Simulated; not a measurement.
Surface energy of the (331) surface of fcc Au in its 1x1 cell, outermost plane spacing 0.95 Å in the ideal cut, worked from total energies, which count from the potentials' own zero.

The numbers are results of PBE (plane waves to 420 eV, PAW), not measurements.

Model: 12-atom slab, 10.5 Å thick at the start (thin: gaps and levels are the slab's own), 13x6x1 mesh, Fermi-Dirac 0.1 eV, dipole correction, all atoms relaxed; held to the part of the start's symmetry that mesh and held atoms allow; no spin, no spin-orbit, no U.

| quantity | value |
|---|---|
| slab, Au12 | -157789.9680 eV |
| bulk cell, Au, on the slab's in-plane mesh | -13149.3292 eV |
| area of one face | 18.833 Å² |

What surface energy follows, as the mean over the slab's two faces?

the slab holds N = 12 bulk cells, so E(slab) − N·E(bulk) = 1.983 eV. Divided by 2A = 37.67 Å² this is 52.6 meV/Å², and with 1 eV/Å² = 16.02 J/m², γ = 0.84 J/m².
